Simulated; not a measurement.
**Ge₂Sb₂Te₅, Petrov stacking (space group P-3m1, No. 164)**

```xyz
9
Lattice="4.2328 0.0000 0.0000 -2.1164 3.6657 0.0000 0.0000 0.0000 17.4415" Properties=species:S:1:pos:R:3 pbc="T T T"
Te     0.0000     0.0000     0.0000
Sb     2.1164     1.2219     1.9779
Sb     0.0000     2.4438    15.4636
Te     0.0000     2.4438     3.7047
Te     2.1164     1.2219    13.7368
Ge     0.0000     0.0000     5.9457
Ge     0.0000     0.0000    11.4958
Te     2.1164     1.2219     7.3764
Te     0.0000     2.4438    10.0651
```

Level of theory: PBE-D3(BJ), PAW, cutoff 420 eV, no spin-orbit coupling. Γ-centred 13×13×3 mesh, Fermi–Dirac width 0.05 eV.

```yaml
volume_per_atom: 30.07 Å³
density: 6.30 g/cm³
band_gap: zero
total_energy: -6273.706 eV/atom (σ→0; compares only within this code and set-up)
```

Spin-orbit coupling, missing from the scalar runs, can matter with Sb and Te. In this stacking the Ge layers lie next to the Te–Te gap. The Kooi–De Hosson stacking, with Sb there instead, is usually found lower in energy and can have a different gap. Stability against distortions was not tested. All final runs are without spin polarisation. The D3 term's C6 switches between coordination references near this geometry, which can add small steps to energies. A zero or small gap of Ge2Sb2Te5 can be the functional's error rather than a property of the material.
